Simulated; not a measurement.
Start from Mg$_{2}$Sn (space group Fm-3m, No. 225; a = 6.818 Å; relaxed with 0.1 eV smearing). Axes: x, y, z lie along the cube axes.

Structures relaxed with PBE (plane waves to 420 eV, PAW, without spin-orbit coupling).

Base:

Simulated powder pattern, Cu Kα1, λ = 1.54056 Å (kinematic, ideal powder, no thermal factors, no anomalous dispersion; the 10 strongest lines at most, above 2 %, up to 2θ = 90°):

```tsv
2θ (°)	I/Imax (%)	hkl
22.57	100	(111)
26.12	16	(200)
37.27	84	(220)
44.01	51	(311)
53.74	14	(400)
59.01	21	(331)
67.22	28	(422)
71.90	15	(511)
79.45	8.6	(440)
83.89	15	(531)
```

Perturbation: biaxial strain +2.21 %, plane normal [111], relaxed out of plane (Cartesian); in-plane vectors clamped, the third vector and the atoms free.

**Question.** Where do the lines fall after the change?

**Answer.** 
Simulated powder pattern, Cu Kα1, λ = 1.54056 Å (kinematic, ideal powder, no thermal factors, no anomalous dispersion; the 10 strongest lines at most, above 2 %, up to 2θ = 90°):

```csv
2θ (°),d (Å),I/Imax (%),hkl
22.16,4.008,100,(1 1 -1)
22.83,3.892,32,(111)
25.84,3.445,22,(200)
36.44,2.464,58,(2 0 -2)
37.29,2.409,54,(220)
43.06,2.099,17,(1 1 -3)
43.44,2.082,35,(3 1 -1)
44.17,2.049,15,(311)
53.13,1.723,19,(400)
66.14,1.412,19,(4 2 -2)
```

The indices refer to the base's conventional cell; one index is shown for lines that coincide. The space group is now R-3m (No. 166).

Whether these cells are dynamically stable was not tested.

The program is an electronic-structure code.
